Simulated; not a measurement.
Subject: the surface energy of the Pt(111) slab, the mean of its two faces. Reaction: 6 Pt (fcc) → cell A.

A: a slab of Pt (fcc, Fm-3m) cut along (111), 6 atoms, hexagonal cell of 2.81 Å (6.8 Å²), symmetry P-3m1, 11.5 Å thick under 16 Å of vacuum, in-plane vectors held at the crystal's; planes from bottom to top: Pt × 6; all atoms within 0.5 Å of the crystal's sites, so no reconstruction; spin state with PBE: run without spin.

Setting: static, neutral cells (PAW) whose structures rest at the PBE level. The program runs with its default PAW set. Other levels take these structures. The lattices are those relaxed with PBE, so at other levels the solids can be strained, which adds to the spread. A dispersion term (D3(BJ), or D4 for r2SCAN) was computed beside these levels and is taken off wherever the name lacks it. The runs are scalar-relativistic, without spin-orbit coupling.

Measured surface energy, not of this face alone: 2.49 J/m² (liquid surface tension extrapolated to 0 K by a phenomenological method; average over faces; as tabulated in Patra and co-workers, 2017, arXiv:1702.08515). It is no value for one ideal face, so it sets the scale and ranks no level.

What do the levels (PBE, LDA, PBEsol, RPBE, r2SCAN) give beside the measured value?


```json
[
 {"Functional": "PBE", "computed (J/m²)": "1.51", "computed less measured": "-0.98"},
 {"Functional": "LDA", "computed (J/m²)": "2.13", "computed less measured": "-0.36"},
 {"Functional": "PBEsol", "computed (J/m²)": "1.94", "computed less measured": "-0.55"},
 {"Functional": "RPBE", "computed (J/m²)": "1.26", "computed less measured": "-1.23"},
 {"Functional": "r2SCAN", "computed (J/m²)": "1.75", "computed less measured": "-0.74"}
]
```

The levels span 0.87 J/m², from RPBE (1.26) to LDA (2.13).
